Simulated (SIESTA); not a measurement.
Band structure of TlCl (P1, 2 atoms in the cell).

```
CELL_PARAMETERS angstrom
      3.83747     0.00000     0.00000
      0.00000     3.83747     0.00000
      0.00000     0.00000     3.83747
ATOMIC_POSITIONS crystal
  Tl 0.99727 0.00337 0.00014
  Cl 0.50273 0.49663 0.49986
```

Level of theory: GGA PBE, numerical atomic orbitals DZP, PseudoDojo PBE standard norm-conserving potentials (rewritten from UPF to PSML) in SIESTA 5.4.2.

Settings: XC.functional = GGA; XC.authors = PBE; potentials = PseudoDojo PBE standard; PAO.BasisSize = DZP; PAO.EnergyShift = 0.01 Ry; MeshCutoff = 350 Ry; kgrid.MonkhorstPack = 7 7 7; OccupationFunction = FD; ElectronicTemperature = 10 K; MaxSCFIterations = 150; SCF.Mixer.Method = Pulay; SCF.Mixer.Weight = 0.1; SCF.Mixer.History = 6; SCF.DM.Tolerance = 1.0E-04.

The starting cell comes from a database of computed structures (which also holds hypothetical and non-ambient phases and stackings), without a prior relaxation at this level. Its atoms were displaced at random from the sites of space group no. 221. Spin-orbit coupling is off. Values carry the incompleteness of an atom-centred basis.

Predict the gap along the standard path and the places of the band edges.

The gap along the path is 2.10 eV, direct at X to within 0.01 eV.

Levels in eV from the top of the valence band on the path, bands 7 to 11:
| point | 7 | 8 | 9 | 10 | 11 |
|---|---|---|---|---|---|
| Γ | -4.63 | -1.47 | -1.47 | -1.47 | 7.68 |
| X | -5.51 | -1.07 | -1.07 | 0.00 | 2.10 |
| M | -3.49 | -2.97 | -2.95 | -1.00 | 4.91 |
| R | -2.28 | -2.00 | -2.00 | -1.99 | 2.53 |

Higher empty bands are left out: an atom-centred basis made for the valence describes them poorly.
